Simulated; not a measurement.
**SrF2 (0 0 1) on diamond (0 0 1) (film strained to the substrate, faces as cut)**

A periodic stack without vacuum, SrF2 (0 0 1) on diamond (0 0 1) (film strained to the substrate, faces as cut): substrate slab C80, film F16Sr8, surface cells [[-3, -1], [-1, -2]] and [[0, -1], [2, 1]], film strained by -3.6 and -3.6 %, faces C/C and F/Sr as cut (like faces can put a slab off its formula).

The start was prepared with a machine-learned potential, and the result is one local minimum, with the in-plane cell held and forces under 0.04 eV/Å; the film can end far from its bulk form.

Calculation: PBE (plane waves to 420 eV, PAW). Spin–orbit coupling is left out; PBE gaps are too small against experiment. Its k-point mesh 4×4×1, Fermi–Dirac width 0.05 eV.

- interface area = 31.9 Å²
- period = 27.56 Å
- gaps between the outermost planes at the two interfaces = 1.13 and 1.88 Å
- C–Sr contacts across the interfaces within 1.22 times the sum of covalent radii = 8, mean 2.96 Å
- C–F contacts across the interfaces within 1.22 times the sum of covalent radii = 3, mean 1.43 Å
- two interfaces = unlike, so that offsets are their mean
- spin-polarised check at this geometry = keeps a moment, energy -0.08 eV
- slope of the mean potential energy in the substrate = -1.4 MV/cm × e

```
CELL_PARAMETERS angstrom
      5.64712     0.00001     0.00078
      0.00000     5.64712    -0.00385
     -0.65464    -1.80665    27.55809
ATOMIC_POSITIONS crystal
  C  0.81976 0.63529 0.07116
  C  0.41023 0.82156 0.07222
  C  0.59788 0.21486 0.06808
  C  0.22151 0.42554 0.06809
  C  0.00086 0.00697 0.07116
  C  0.64608 0.79046 0.04610
  C  0.16879 0.83590 0.04588
  C  0.40593 0.30991 0.03580
  C  0.05390 0.60030 0.04351
  C  0.75987 0.02392 0.04371
  C  0.91740 0.34151 0.13412
  C  0.52380 0.53919 0.13598
  C  0.71371 0.94453 0.13752
  C  0.31144 0.14510 0.13600
  C  0.12200 0.74069 0.13752
  C  0.71791 0.43114 0.10071
  C  0.32791 0.62702 0.10484
  C  0.50010 0.03718 0.10487
  C  0.10921 0.23033 0.10072
  C  0.91456 0.83310 0.10828
  C  0.82582 0.66238 0.20112
  C  0.42517 0.86326 0.20139
  C  0.62485 0.26369 0.20103
  C  0.22546 0.46266 0.20103
  C  0.02447 0.06396 0.20112
  C  0.62165 0.75205 0.16918
  C  0.22127 0.95363 0.16919
  C  0.42140 0.35268 0.16852
  C  0.02265 0.55036 0.16846
  C  0.82013 0.15488 0.16846
  C  0.93281 0.38410 0.26590
  C  0.53240 0.58428 0.26594
  C  0.73274 0.98401 0.26595
  C  0.33291 0.18399 0.26592
  C  0.13224 0.78435 0.26597
  C  0.72861 0.47379 0.23353
  C  0.32806 0.67383 0.23360
  C  0.52967 0.07354 0.23358
  C  0.12929 0.27356 0.23351
  C  0.92880 0.87363 0.23352
  C  0.83971 0.70513 0.33077
  C  0.43947 0.90522 0.33070
  C  0.64081 0.30495 0.33067
  C  0.24030 0.50503 0.33073
  C  0.04012 0.10518 0.33077
  C  0.63608 0.79474 0.29836
  C  0.23626 0.99470 0.29834
  C  0.43653 0.39448 0.29833
  C  0.03613 0.59469 0.29836
  C  0.83674 0.19450 0.29831
  C  0.94599 0.42769 0.39574
  C  0.54745 0.62611 0.39584
  C  0.74752 0.02503 0.39523
  C  0.34769 0.22699 0.39513
  C  0.14906 0.82457 0.39569
  C  0.74344 0.51601 0.36324
  C  0.34414 0.71519 0.36321
  C  0.54389 0.11553 0.36291
  C  0.14327 0.31634 0.36313
  C  0.94428 0.91481 0.36316
  C  0.86031 0.74904 0.46304
  C  0.46613 0.94546 0.45978
  C  0.64360 0.34804 0.45963
  C  0.24925 0.54701 0.46282
  C  0.05575 0.14554 0.45660
  C  0.65582 0.83405 0.42849
  C  0.25532 0.03533 0.42677
  C  0.44625 0.43932 0.42823
  C  0.05126 0.63740 0.42954
  C  0.84752 0.23657 0.42683
  C  0.92090 0.38122 0.52103
  C  0.55842 0.65817 0.52314
  C  0.79898 0.14213 0.52095
  C  0.33071 0.20356 0.52120
  C  0.20315 0.95099 0.52241
  C  0.75240 0.54999 0.49456
  C  0.36263 0.76349 0.49529
  C  0.55798 0.15840 0.49326
  C  0.15300 0.34290 0.49249
  C  0.96635 0.97400 0.49313
  F  0.63540 0.44458 0.70173
  F  0.11049 0.95591 0.69077
  F  0.10727 0.43938 0.69352
  F  0.61446 0.97282 0.69227
  F  0.98318 0.46803 0.57161
  F  0.63138 0.78994 0.56411
  F  0.41982 0.60705 0.63027
  F  0.15717 0.89802 0.57202
  F  0.65456 0.51186 0.91310
  F  0.13961 0.01773 0.91237
  F  0.14544 0.51298 0.91127
  F  0.64799 0.01535 0.91164
  F  0.13714 0.48217 0.80252
  F  0.63167 0.97553 0.80230
  F  0.63210 0.48104 0.80488
  F  0.13668 0.97743 0.80323
  Sr 0.87982 0.21141 0.75049
  Sr 0.37273 0.71554 0.74436
  Sr 0.35733 0.20537 0.63539
  Sr 0.84030 0.68269 0.64507
  Sr 0.90500 0.28224 0.96772
  Sr 0.40103 0.78004 0.96122
  Sr 0.39125 0.24708 0.85695
  Sr 0.88970 0.74585 0.85641
```
